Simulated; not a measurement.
Base system: Mo in the bcc (W type) structure (space group Im-3m, No. 229; a = 3.1611 Å; relaxed with 0.1 eV smearing). Axes: x, y, z lie along the cube axes.

Level of theory: PBE, scalar-relativistic without spin-orbit coupling.

It is then changed as follows: a pure shear with ε_xy = ε_yx = 0.0143; the atoms relax in the strained cell.

Problem. Predict the stress tensor and what it implies for the stiffness.

Solution. Stress of the strained cell less that of the base (GPa, compression positive):
```
    0.1    -2.8     0.0
   -2.8     0.1     0.0
    0.0     0.0     0.2
```

Then −Δσ/γ with γ = 2ε = 0.0286 gives secant stiffness values (nonlinear terms included at this strain): C66 ≈ 99 GPa.

As a check, the harmonic strain energy −½ V₀ Δσ:ε is 4.0 meV/atom; the computed energy rise is 4.0 meV/atom.

No phonon test of stability was made. The final runs are not spin-polarised.
